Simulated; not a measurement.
Phonon-limited resistivity of LaRh2 (Fd-3m) against temperature in μΩ·cm, the program with PBEsol, DFPT electron-phonon coupling, linearised Boltzmann equation, harmonic crystal at a fixed cell.

```json
[
 {"T": "50 K", "ρ": "1.97"},
 {"T": "77 K", "ρ": "4.8"},
 {"T": "100 K", "ρ": "7.4"},
 {"T": "150 K", "ρ": "12.7"},
 {"T": "200 K", "ρ": "17.7"},
 {"T": "250 K", "ρ": "…"},
 {"T": "273 K", "ρ": "25"},
 {"T": "300 K", "ρ": "28"},
 {"T": "350 K", "ρ": "…"},
 {"T": "400 K", "ρ": "37"},
 {"T": "500 K", "ρ": "…"},
 {"T": "600 K", "ρ": "57"},
 {"T": "800 K", "ρ": "78"}
]
```

Question: Some entries are withheld; supply them.

Answer: 
- 250 K, ρ: 23
- 350 K, ρ: 32
- 500 K, ρ: 47

A metal at this level (no band gap). Only scattering by harmonic phonons is included (no impurities, grain boundaries, electron-electron scattering or thermal expansion). Spin-orbit coupling is left out. The phonon frequencies are not fully converged on the k mesh, least of all for a mode at Γ. Halving the electron mesh (20x20x20) moves the resistivity by up to 10 %. Smearing 0.20 eV; phonons on a 3x3x3 q mesh, which this run doesn't test and which matters most at low temperature.

Formula and space group known from diffraction (Crystallography Open Database), not checked to be the room-temperature form: LaRh2 (Fd-3m).
